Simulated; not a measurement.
**Lu: uniaxial strain ε_xx = +1.50 %**

Consider Lu in the hcp (Mg type) structure (space group P6_3/mmc, No. 194; a = 3.506 Å, c = 5.482 Å; relaxed with 0.1 eV smearing). Axes: x lies along a and z along c of the hexagonal cell.

Perturbation: the cell is stretched by 1.50 % along x with no lateral relaxation, atoms relaxed at fixed cell.

Calculations: PBE (PAW, no spin-orbit coupling). Settings: 19×19×11 k-points, 0.1 eV Fermi–Dirac smearing.

| quantity | base | changed | shift |
|---|---|---|---|
| volume per atom | 29.18 Å³ | 29.62 Å³ | +0.44 Å³ |
| shortest interatomic distance | 3.407 Å | 3.416 Å | +0.0083 Å |
| energy relative to the base (free energy F) | 0 meV/atom | +1.8 meV/atom | +1.8 meV/atom |
| pressure (mean of the normal stresses, compression positive) | 0.0 GPa | -0.7 GPa | -0.7 GPa |
| band gap | zero | zero | – |
| stress (xx, yy, zz, yz, xz, xy; compression positive) | – | (-1.3, -0.4, -0.3, 0.0, 0.0, 0.0) GPa | – |

Final structure:

```
CELL_PARAMETERS angstrom
      3.55875     0.00000     0.00000
     -1.77938     3.03643     0.00000
      0.00000     0.00000     5.48202
ATOMIC_POSITIONS crystal
  Lu 0.66781 0.33563 0.75000
  Lu 0.33219 0.66437 0.25000
```

No phonon test of stability was made.
